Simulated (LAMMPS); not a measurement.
System: a symmetric tilt boundary about [001] in Ni (fcc), boundary plane (210) of one grain on (2-10) of the other.

Computed with classical force field (static), pair style meam, file Ni.meam (LAMMPS).

```
Property                                                        Value
------------------------------------  -------------------------------
boundary energy (lowest found)                              1.17 J/m²
excess volume                                                  0.39 Å
Σ                                                                   5
rotation about the axis                                       53.13 °
disorientation (full cubic symmetry)                          36.87 °
largest excess energy of an atom                              0.18 eV
lattice constant at 0 K                                       3.520 Å
cost                                  around 110 core-seconds (rough)
```

Potential: file Ni.meam of the LAMMPS distribution.
